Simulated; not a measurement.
## Response to strain in MgSe

Consider MgSe in the rock salt structure (space group Fm-3m, No. 225; a = 5.391 Å). Axes: x, y, z lie along the cube axes.

Strains are applied to the cell and any free atomic positions relax; under biaxial strain the out-of-plane vector relaxes too.

All numbers come from LDA (PAW, no spin-orbit coupling).

Notes on the quantities. energy relative to the base: free energy F.

| biaxial strain, plane normal [111], relaxed out of plane (%) | energy relative to the base (meV/atom) |
|---|---|
| -2.5 | 11.8 |
| -2.08 | ? |
| -1.67 | 5.2 |
| -1.25 | 2.9 |
| -0.83 | 1.3 |
| -0.42 | 0.3 |
| 0 | 0.0 |

Problem. Fit ΔE = Aε² + Bε³ (ε in %) to the rows shown and predict the withheld row.

Solution. Least squares on the printed values gives A = 1.83 and B = -0.024 meV/atom (largest residual 0.0 meV/atom); this predicts 8.1 meV/atom, and the run gives 8.1 meV/atom, in agreement.

Whether these cells are dynamically stable was not tested.
